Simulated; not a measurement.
A calculation on PbI2 (R-3m, No. 166; start mp-569595) returned lattice constant a 4.675 Å, lattice parameter c 47.049 Å, equilibrium volume per atom 49.47 Å³/atom.

Which level of theory produced these numbers?
(A) PBE-D3(BJ)
(B) LDA
(C) PBEsol
(D) PBE

D, PBE

The others give: PBEsol 4.541 Å, 42.692 Å, 42.35 Å³/atom; LDA 4.467 Å, 40.979 Å, 39.34 Å³/atom; PBE-D3(BJ) 4.555 Å, 42.101 Å, 42.03 Å³/atom.

Unless a cell is named, each level is at its own relaxed cell (LDA 39.34, PBE 49.47, PBE-D3(BJ) 42.03, PBEsol 42.35 Å³/atom).

Caveats: the relaxation could not lower the start's symmetry, so the cell can be a saddle point above a distorted one (PBEsol, LDA, PBE-D3(BJ), PBE). The program's density-functional and Hartree–Fock values are scalar-relativistic unless marked +SOC, with PAW data made under PBE.

A start named mp-… is a Materials Project structure, which can be a computed phase never made.
